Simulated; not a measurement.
The parent structure is GaS in the beta-GaS type structure (space group P6_3/mmc, No. 194; a = 3.5906 Å, c = 15.4487 Å; layered, stacked along the Cartesian z axis).

Structures relaxed with PBE-D3(BJ) (PAW; 420 eV plane waves; no spin-orbit coupling).

Base:

Simulated powder pattern, Co Kα, λ = 1.79026 Å (kinematic, ideal powder, no thermal factors, no anomalous dispersion; the 14 strongest lines at most, above 2 %, up to 2θ = 90°):

```csv
2θ (°),I/Imax (%),hkl
13.31,83,(002)
26.80,70,(004)
33.46,100,(100)
34.15,97,(101)
39.30,46,(103)
40.69,15,(006)
43.38,27,(104)
48.21,64,(105)
59.65,99,(107)
59.81,73,(110)
66.71,29,(114)
74.87,16,(116)
88.75,17,(1 0 11)
89.54,33,(207)
```

Perturbation: every S is replaced by Os; the structure is relaxed again.

After the change:

Simulated powder pattern, Co Kα, λ = 1.79026 Å (kinematic, ideal powder, no thermal factors, no anomalous dispersion; the 14 strongest lines at most, above 2 %, up to 2θ = 90°):

```tsv
2θ (°)	d (Å)	I/Imax (%)	hkl
11.94	8.603	100	(002)
36.38	2.868	3.0	(006)
42.91	2.447	32	(100)
44.70	2.354	7.0	(102)
46.87	2.251	78	(103)
49.19	2.151	28	(008)
53.34	1.994	77	(105)
62.69	1.721	3.9	(0 0 10)
67.29	1.616	17	(108)
78.62	1.413	24	(110)
78.98	1.408	3.2	(1 0 10)
79.88	1.394	6.0	(112)
85.55	1.318	9.7	(1 0 11)
```

The indices refer to each structure's own conventional cell; one index is shown for lines that coincide.

No phonon test of stability was made. As relaxed here, GaOs is a hypothetical phase, not in the database extracts checked. All final runs are without spin polarisation. GaOs changed shape or symmetry markedly on relaxing and may have left the parent's structure type.
